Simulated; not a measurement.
Base system: Ce in the fcc (Cu type) structure (space group Fm-3m, No. 225; relaxed with 0.1 eV smearing).

```xyz
1
Lattice="0.0000 2.3754 2.3754 2.3754 0.0000 2.3754 2.3754 2.3754 0.0000" Properties=species:S:1:pos:R:3 pbc="T T T"
Ce     0.0000     0.0000     0.0000
```

Cartesian axes are those of the cell as printed.

Computed with PBE, scalar-relativistic without spin-orbit coupling, earlier PAW set.

Strains are applied to the cell and any free atomic positions relax; under biaxial strain the out-of-plane vector relaxes too.

One change was made to it. Results:

```csv
quantity,base,after
pressure,0.0 GPa,7.0 GPa
energy relative to the base (free energy F),0 meV/atom,+68 meV/atom
```

Problem. Name the change that was made.
A) tensor shear ε_yz = +3.89 %
B) isotropic strain −0.61 %
C) biaxial strain −3.67 %, plane normal [111], relaxed out of plane
D) uniaxial strain ε_yy = +1.17 %
E) isotropic strain −4.66 %

Solution. E, isotropic strain −4.66 %. For comparison, the energy relative to the base in the other runs: isotropic strain −0.61 % gives +1.0 meV/atom; tensor shear ε_yz = +3.89 % gives +24 meV/atom; biaxial strain −3.67 %, plane normal [111], relaxed out of plane gives +25 meV/atom; uniaxial strain ε_yy = +1.17 % gives +0.6 meV/atom.

The 4f electrons are in the valence with no U and their state was not checked, so volumes and moments can be off. Stability against distortions was not tested. Seeded moments were not kept for the base. The final runs are not spin-polarised.
